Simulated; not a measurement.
**WC, point defects**

Start from a 20-atom supercell of WC (space group P-6m2, No. 187; a = 2.8987 Å, c = 2.8280 Å) at its relaxed geometry.

One neutral defect a cell, atoms relaxed at fixed cell.

Computed with PBEsol (plane waves to 420 eV, PAW, scalar-relativistic without spin-orbit coupling), earlier PAW set.

```tsv
variant	pressure	largest displacement of a host atom from its site in the perfect cell
perfect supercell	0.0 GPa	–
Pb on a C site, unshaken start	42.2 GPa	0.23 Å
W on a C site (antisite)	33.5 GPa	___
H interstitial (started 1.82 Å from the nearest host atom)	___	___
```

Question: What belongs in the blanks?

Answer: 
- W on a C site (antisite), largest displacement of a host atom from its site in the perfect cell: 0.30 Å
- H interstitial (started 1.82 Å from the nearest host atom), pressure: 4.2 GPa
- H interstitial (started 1.82 Å from the nearest host atom), largest displacement of a host atom from its site in the perfect cell: 0.05 Å

In so small a cell the defect repeats every few ångströms: this is an ordered compound, not a dilute defect. The Pb cell started with its host atoms on their perfect sites, and the skewed supercell leaves it no symmetry (P1); the other defects started slightly shaken. The final runs are not spin-polarised.

The program is an electronic-structure code.
